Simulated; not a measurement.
This concerns the surface energy of the Ag(111) slab, the mean of its two faces. Reaction: 9 Ag (fcc) → cell A.

Cell A: a slab of Ag (fcc, Fm-3m) cut along (111), 9 atoms, hexagonal cell of 2.93 Å (7.5 Å²), symmetry P-3m1, 19.1 Å thick under 16 Å of vacuum, in-plane vectors held at the crystal's; planes from bottom to top: Ag × 9; all atoms within 0.5 Å of the crystal's sites, so no reconstruction; spin state with PBE: run without spin, k-point mesh 18×18×1.
```
Ag
1.0
    2.93342     0.00000     0.00000
    1.46671     2.54042     0.00000
    0.00000     0.00000    35.16103
Ag
9
Direct
  0.33333   0.33333   0.22859
  0.66667   0.66667   0.29635
  0.00000   0.00000   0.36398
  0.33333   0.33333   0.43198
  0.66667   0.66667   0.50000
  0.00000   0.00000   0.56802
  0.33333   0.33333   0.63602
  0.66667   0.66667   0.70365
  0.00000   0.00000   0.77141
```

Reference: Ag (fcc, Fm-3m), 1 atom in the cell, a perfect crystal on lattice vectors that match the other cells', k-point mesh 18×18×19 on the run's own vectors.

All numbers come from an electronic-structure code, plane waves with PAW, its PAW set soft_1, cutoff 420 eV, 500 eV for r2SCAN. The structures are at rest with PBE, within the held lattices; other levels are single points on them. Neutral cells; Fermi-Dirac smearing of at most 0.10 eV in the solids, energies taken to zero width. The lattices are those relaxed with PBE, so at other levels the solids can be strained, which can widen or narrow the spread. A dispersion term (D3(BJ), or D4 for r2SCAN) was computed beside these levels and is taken off wherever the name lacks it. Nuclei at rest; no vibrational terms. The structures are the rest points that the relaxations reached, not proven lowest. No correction for cell size.

Give the value at the level r2SCAN.

0.93 J/m², for 9 Ag (fcc) → cell A.

What do PBE+D3(BJ) and r2SCAN+D4 give, and how wide is the spread of these three levels?


```json
[
 {"Method": "PBE+D3(BJ)", "value (J/m²)": "1.32", "less r2SCAN": "0.39"},
 {"Method": "r2SCAN+D4", "value (J/m²)": "1.13", "less r2SCAN": "0.20"}
]
```

These three levels, which leave out PBE without dispersion, span 0.39 J/m², from r2SCAN (0.93) to PBE+D3(BJ) (1.32).
